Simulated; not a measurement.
Start from Zr in the hcp (Mg type) structure (space group P6_3/mmc, No. 194; a = 3.2313 Å, c = 5.1730 Å). Axes: x lies along a and z along c of the hexagonal cell.

Method: Kohn–Sham DFT with the PBE functional, run with PAW and 420 eV plane waves, spin-orbit coupling left out.

Strains are applied to the cell and any free atomic positions relax; under biaxial strain the out-of-plane vector relaxes too.

One change was made to it. Results:

```tsv
quantity	base	after
pressure (mean of the normal stresses, compression positive)	0.0 GPa	-1.8 GPa
shortest interatomic distance	318.9 pm	318.0 pm
band gap	zero	zero
```

### Question
Name the change that was made.
A. biaxial strain +3.09 %, plane normal [001], relaxed out of plane
B. strain tensor (xx, yy, zz, yz, xz, xy) = (+0.56, +0.54, −1.52, +0.29, +0.16, −0.99) %
C. biaxial strain +1.74 %, plane normal [001], relaxed out of plane

### Answer
C, biaxial strain +1.74 %, plane normal [001], relaxed out of plane. For comparison, the pressure in the other runs: strain tensor (xx, yy, zz, yz, xz, xy) = (+0.56, +0.54, −1.52, +0.29, +0.16, −0.99) % gives 0.5 GPa; biaxial strain +3.09 %, plane normal [001], relaxed out of plane gives -3.0 GPa.

Without a gap, meshes like the base's 17×17×9 leave anisotropic stresses uncertain by several tenths of a GPa, and small strain energies with them. Stability against distortions was not tested. All final runs are without spin polarisation.
